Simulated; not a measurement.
Checking a run of the unnamed code on Sb₂Se₃ (Pnma, 20 atoms in the cell). The aim is a self-consistent single point with DFT, PBE, plane waves, PAW files.

Cell that was meant: a = 12.2347 Å, b = 3.9603 Å, c = 11.5930 Å, α = 90.00°, β = 90.00°, γ = 90.00°.

Part of the input:

Unnamed-code input:
```yaml
  xc: pbe
  pseudopotentials: { paw: { folder: ./paw }, kind: paw }
scf:
  occupations: { method: gaussian, width: 0.68 }
output:
  forces: true
  eigenvalues: true
```

Output (repeated stretches shortened):

```
WARN basis.ecutwfc = 420 eV, the default
WARN dft: RAYON_NUM_THREADS=1 ignored (pool sized by the plan → 1); use --threads N
   [... lines left out ...]
Symmetry: 8 space group operations
Space group: Pnma (ITA 62), of the structure as read, at distance tolerance 8.3e-5 Å
k-points: 2 of 3
Initial density: superposition of atomic densities (chi_scale 0.1, normalization cell, long waves kept (reshape's long-wave potential 0.04 eV rms))
Initial wavefunctions: pseudopotential atomic-orbital guess
Eigensolver: davidson
Functional: x = pbe(κ = 0.804, μ = 0.2195149727645171), c = pbe(β = 0.06672455060314922)
SCF iter   1: F=—  HF=-117511.694401 eV  |F-HF|=—  |Δ(HF+E_count)|=         —  Δρ=2.60e-2  dr2=4.22e0  ethr=3.10e-3  ⟨swp⟩=7.5  Hψ=1604  notcnv=0
all-band conjugate gradients solve this SCF's bands
preconditioner: auto → LDOS
SCF iter   2: F=—  HF=-117512.388560 eV  |F-HF|=—  |Δ(HF+E_count)|=   6.94e-1  Δρ=1.88e-2  dr2=6.43e0  ethr=1.35e-3  ⟨swp⟩=2.0  Hψ=701  notcnv=0  defer=31
   [... lines left out ...]
SCF iter   7: F=—  HF=-117510.693275 eV  |F-HF|=—  |Δ(HF+E_count)|=   6.69e-6  Δρ=3.40e-5  dr2=5.13e-6  ethr=3.31e-8  ⟨swp⟩=3.0  Hψ=821  notcnv=0  defer=29
SCF iter   8: F=—  HF=-117510.693154 eV  |F-HF|=—  |Δ(HF+E_count)|=   1.22e-4  Δρ=7.49e-6  dr2=2.83e-7  ethr=1.64e-9  ⟨swp⟩=2.0  Hψ=531  notcnv=0  defer=29
SCF iter   9: F=-117510.693154 eV  HF=-117510.693154 eV  |F-HF|=5.33e-9  |Δ(HF+E_count)|=   2.96e-7  Δρ=2.28e-6  dr2=5.16e-8  ethr=3.21e-11  ⟨swp⟩=14.0  Hψ=2335  notcnv=0
SCF 1 converged in 9 iterations: F = -117510.693154 eV  dr2 = 5.16e-8
Free energy (F): -117510.693154 eV
Internal energy: -117510.192122 eV  (E = F + TS)
E sigma→0 (E₀):  -117510.442638 eV
Entropy (-TS):   -0.501032 eV (-25.052 meV/atom)
Fermi energy:    8.416359 eV
--- Forces (eV/Å), atoms counted from 1 ---
  atom   1  Sb     0.42583381     0.00000000    -0.21446815
  atom   2  Sb    -0.42583381     0.00000000     0.21446815
  atom   3  Sb    -0.42583381     0.00000000    -0.21446815
  atom   4  Sb     0.42583381     0.00000000     0.21446815
  atom   5  Sb    -0.39396493    -0.00000000     0.00326671
  atom   6  Sb     0.39396493     0.00000000    -0.00326671
  atom   7  Sb     0.39396493     0.00000000     0.00326671
   [... lines left out ...]
  atom  20  Se     0.37826373    -0.00000000     0.25973730
--- Stress (GPa, compression-positive) ---
        3.218243      -0.000000       0.000000
       -0.000000       3.963391      -0.000000
        0.000000      -0.000000       2.281102
  P = ⅓ Tr σ = 3.1542 GPa (31.542 kbar)
  The stress holds the Pulay correction. Without it, at fixed plane waves, as pw.x and ABINIT print it: P = 3.1383 GPa
```

Is anything amiss in this input, and did it matter?

The run is not sound. The fault is a smearing width that is far too large. A width of many tenths of an electronvolt moves electrons far across the Fermi level or the gap, and the free energy and its derivatives carry a large smearing term. To fix it, use a width small against the gap or band features. The run converged in 9 iterations without an error; against the sound input the free energy goes down by 5.0 meV/atom, the pressure moves little (3.11 to 3.15 GPa) and the largest force goes from 0.553 to 0.583 eV/Å.

An input that runs soundly differs in these lines (not the only fix; some lines may just follow from the change or write a value another way):
```diff
-  occupations: { method: gaussian, width: 0.68 }
+  occupations: { method: fixed }
```

With that input, the run converged in 10 iterations: free energy E − TS (on the zero of these files) -117510.5939 eV; top of the valence band (on the code's own zero) 7.73 eV; gap on the coarse 1×3×1 k-point mesh 1.28 eV (an upper bound, since the band edges can lie between its points); pressure 3.11 GPa; largest force (vector length) 0.553 eV/Å (DFT, PBE, plane waves, PAW files).

On the sound input: the starting cell comes from a database of computed structures (which also holds hypothetical and non-ambient phases and stackings), without a prior relaxation at this level. Its lattice was rescaled by a random factor within 2.5 % of one. Spin-orbit coupling is off. With a pressure of about 3 GPa the cell is away from its equilibrium volume at this level. The unnamed code's pressure includes its estimate of the finite-basis (Pulay) stress.
